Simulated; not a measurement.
The reference is HfO$_{2}$ (space group P4_2/nmc, No. 137; a = 3.5671 Å, c = 5.1660 Å).

The values are results of PBEsol, without spin-orbit coupling, not measurements.

One change was made to it. Results:

The shortest interatomic distance falls by 21.09 pm (206.1 pm → 185.1 pm); the band gap goes from 4.57 eV to zero.

Q: Which change produced these results?
A. O → Cl
B. O → S
C. Hf → Al

A: C, Hf → Al. For comparison, the shortest interatomic distance in the other runs: O → S gives 251.4 pm; O → Cl gives 267.9 pm.

The zero gap of AlO2 is that of a non-magnetic state, with holes in the O 2p bands; a spin-polarised state could differ. For HfCl2, the magnetic state is the one reached from the starting moments. Spin-orbit coupling, missing from the scalar runs, can matter with Hf. No phonon test of stability was made. As relaxed here, AlO2, HfS2 and HfCl2 are hypothetical phases, not in the database extracts checked. Spin-polarised in the final run: HfCl2; the other runs are not. HfCl2 (to Fm-3m) changed shape or symmetry markedly on relaxing and may have left the parent's structure type. This is not the structure that HfO2 has at room temperature and ambient pressure.
